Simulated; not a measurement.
Start of a relaxation of (CaO)10/(CdO)2 rock salt (001) superlattice on CaO:

```
CELL_PARAMETERS angstrom
      3.41619     0.00000     0.00000
      0.00000     3.41619     0.00000
      0.00000     0.00000    28.88560
ATOMIC_POSITIONS crystal
  Ca 0.00000 0.00000 0.00000
  O  0.50000 0.50000 0.00000
  Ca 0.50000 0.50000 0.08363
  O  0.00000 0.00000 0.08363
  Ca 0.00000 0.00000 0.16725
  O  0.50000 0.50000 0.16725
  Ca 0.50000 0.50000 0.25088
  O  0.00000 0.00000 0.25088
  Ca 0.00000 0.00000 0.33451
  O  0.50000 0.50000 0.33451
  Ca 0.50000 0.50000 0.41814
  O  0.00000 0.00000 0.41814
  Ca 0.00000 0.00000 0.50176
  O  0.50000 0.50000 0.50176
  Ca 0.50000 0.50000 0.58539
  O  0.00000 0.00000 0.58539
  Ca 0.00000 0.00000 0.66902
  O  0.50000 0.50000 0.66902
  Ca 0.50000 0.50000 0.75264
  O  0.00000 0.00000 0.75264
  Cd 0.00000 0.00000 0.83539
  O  0.50000 0.50000 0.83539
  Cd 0.50000 0.50000 0.91725
  O  0.00000 0.00000 0.91725
```

Method: PBE (plane waves to 420 eV, PAW). No spin–orbit coupling. Its k-point mesh 9×9×1, Fermi–Dirac width 0.01 eV.

Held fixed: cell quantities a, b, angles; free forces relaxed under 0.02 eV/Å.

Task: What does it relax into, and how much energy is released?

Result: The energy falls by 0.028 eV, and the end has space group P4/nmm, which the start had and the run cannot lower.

```
CELL_PARAMETERS angstrom
      3.41619     0.00000     0.00000
      0.00000     3.41619     0.00000
      0.00000     0.00000    28.81655
ATOMIC_POSITIONS crystal
  Ca 0.00000 0.00000 0.99835
  O  0.50000 0.50000 0.00021
  Ca 0.50000 0.50000 0.08309
  O  0.00000 0.00000 0.08292
  Ca 0.00000 0.00000 0.16678
  O  0.50000 0.50000 0.16683
  Ca 0.50000 0.50000 0.25061
  O  0.00000 0.00000 0.25060
  Ca 0.00000 0.00000 0.33442
  O  0.50000 0.50000 0.33442
  Ca 0.50000 0.50000 0.41823
  O  0.00000 0.00000 0.41822
  Ca 0.00000 0.00000 0.50203
  O  0.50000 0.50000 0.50204
  Ca 0.50000 0.50000 0.58586
  O  0.00000 0.00000 0.58581
  Ca 0.00000 0.00000 0.66955
  O  0.50000 0.50000 0.66973
  Ca 0.50000 0.50000 0.75429
  O  0.00000 0.00000 0.75243
  Cd 0.00000 0.00000 0.83577
  O  0.50000 0.50000 0.83604
  Cd 0.50000 0.50000 0.91687
  O  0.00000 0.00000 0.91660
```
